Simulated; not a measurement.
The parent structure is Mg$_{2}$Sn (space group Fm-3m, No. 225; relaxed with 0.1 eV smearing).

```xyz
3
Lattice="0.0000 3.4088 3.4088 3.4088 0.0000 3.4088 3.4088 3.4088 0.0000" Properties=species:S:1:pos:R:3 pbc="T T T"
Mg     1.7044     1.7044     1.7044
Mg     5.1132     5.1132     5.1132
Sn     0.0000     0.0000     0.0000
```

Cartesian axes are those of the cell as printed.

Method: plane-wave PAW DFT at the PBE level (unnamed code 420 eV), no spin-orbit coupling.

Before the change:

```
Quantity   Result
--------  -------
Pressure  0.0 GPa
```

Perturbation: compressive biaxial strain of 1.25 % in the plane normal to [111], as in epitaxy on a mismatched substrate; the out-of-plane cell vector and the atoms relax.

### Question
Predict the new energy relative to the base.

### Answer
The energy grows by 2.4 meV/atom.

### Question
Estimate the effect on the pressure.

### Answer
The pressure (mean of the normal stresses, compression positive) goes from zero to 0.8 GPa.

### Question
What happens to the ratio −ε⊥/ε∥?

### Answer
The ratio −ε⊥/ε∥ amounts to 0.53.

No phonon test of stability was made.
